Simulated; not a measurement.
**The (100) surface of rock-salt NbN (a high-symmetry phase, unstable at 0 K and held by its symmetry) in its 1x1 cell (cut with top plane N + Nb, bottom plane N + Nb), outermost plane spacing 2.21 Å in the ideal cut**

These are r2SCAN, at the PBE geometry (plane waves to 500 eV, PAW) values and carry that method's errors.

Model: 12-atom slab, N6Nb6, 11.1 Å thick at the start, 12x12x1 mesh, Fermi-Dirac 0.1 eV, dipole correction, single point; on the structure that PBE left under its start's symmetry; no spin, no spin-orbit, no U.

| Item | Value |
|---|---|
| surface energy (mean of both faces) | 0.90 J/m² |
| work function of the top face | 3.12 eV |
| cost | around 80 core-seconds (rough) |
